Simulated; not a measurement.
Start of a relaxation of (GaP)6/(GaAs)6 zinc blende (110) superlattice on GaP:

```yaml
crystal:
  lattice:
    - [3.89389, 0.00000, 0.00000]
    - [0.00000, 5.50491, 0.00000]
    - [0.00000, 0.00000, 24.22833]
  atoms:
    - { symbol: Ga, position: [0.00000, 0.00000, 0.00000] }
    - { symbol: P, position: [0.50000, 0.25000, 0.00000] }
    - { symbol: Ga, position: [0.50000, 0.50000, 0.08036] }
    - { symbol: P, position: [0.00000, 0.75000, 0.08036] }
    - { symbol: Ga, position: [0.00000, 0.00000, 0.16072] }
    - { symbol: P, position: [0.50000, 0.25000, 0.16072] }
    - { symbol: Ga, position: [0.50000, 0.50000, 0.24107] }
    - { symbol: P, position: [0.00000, 0.75000, 0.24107] }
    - { symbol: Ga, position: [0.00000, 0.00000, 0.32143] }
    - { symbol: P, position: [0.50000, 0.25000, 0.32143] }
    - { symbol: Ga, position: [0.50000, 0.50000, 0.40179] }
    - { symbol: P, position: [0.00000, 0.75000, 0.40179] }
    - { symbol: Ga, position: [0.00000, 0.00000, 0.48512] }
    - { symbol: As, position: [0.50000, 0.25000, 0.48512] }
    - { symbol: Ga, position: [0.50000, 0.50000, 0.57143] }
    - { symbol: As, position: [0.00000, 0.75000, 0.57143] }
    - { symbol: Ga, position: [0.00000, 0.00000, 0.65774] }
    - { symbol: As, position: [0.50000, 0.25000, 0.65774] }
    - { symbol: Ga, position: [0.50000, 0.50000, 0.74405] }
    - { symbol: As, position: [0.00000, 0.75000, 0.74405] }
    - { symbol: Ga, position: [0.00000, 0.00000, 0.83036] }
    - { symbol: As, position: [0.50000, 0.25000, 0.83036] }
    - { symbol: Ga, position: [0.50000, 0.50000, 0.91667] }
    - { symbol: As, position: [0.00000, 0.75000, 0.91667] }
```

Level of theory: PBE (plane waves to 420 eV, PAW). No spin–orbit coupling. Its k-point mesh 8×6×2, Fermi–Dirac width 0.01 eV.

Held fixed: cell quantities a, b, angles; free forces relaxed under 0.02 eV/Å.

Question: What does it relax into, and how much energy is released?

Answer: The energy falls by 0.159 eV, and the end has space group Pmn2_1, which the start had and the run cannot lower.

```yaml
crystal:
  lattice:
    - [3.89389, 0.00000, 0.00000]
    - [0.00000, 5.50491, 0.00000]
    - [0.00000, 0.00000, 24.16671]
  atoms:
    - { symbol: Ga, position: [0.00000, 0.00557, 0.00053] }
    - { symbol: P, position: [0.50000, 0.25214, 0.99965] }
    - { symbol: Ga, position: [0.50000, 0.50437, 0.07985] }
    - { symbol: P, position: [0.00000, 0.75314, 0.08041] }
    - { symbol: Ga, position: [0.00000, 0.00379, 0.16085] }
    - { symbol: P, position: [0.50000, 0.25365, 0.16040] }
    - { symbol: Ga, position: [0.50000, 0.50379, 0.24094] }
    - { symbol: P, position: [0.00000, 0.75365, 0.24139] }
    - { symbol: Ga, position: [0.00000, 0.00437, 0.32194] }
    - { symbol: P, position: [0.50000, 0.25314, 0.32138] }
    - { symbol: Ga, position: [0.50000, 0.50557, 0.40126] }
    - { symbol: P, position: [0.00000, 0.75214, 0.40214] }
    - { symbol: Ga, position: [0.00000, 0.98919, 0.48439] }
    - { symbol: As, position: [0.50000, 0.25257, 0.48557] }
    - { symbol: Ga, position: [0.50000, 0.49053, 0.57188] }
    - { symbol: As, position: [0.00000, 0.75227, 0.57120] }
    - { symbol: Ga, position: [0.00000, 0.99095, 0.65751] }
    - { symbol: As, position: [0.50000, 0.25183, 0.65805] }
    - { symbol: Ga, position: [0.50000, 0.49095, 0.74428] }
    - { symbol: As, position: [0.00000, 0.75183, 0.74374] }
    - { symbol: Ga, position: [0.00000, 0.99053, 0.82991] }
    - { symbol: As, position: [0.50000, 0.25227, 0.83059] }
    - { symbol: Ga, position: [0.50000, 0.48919, 0.91740] }
    - { symbol: As, position: [0.00000, 0.75257, 0.91622] }
```
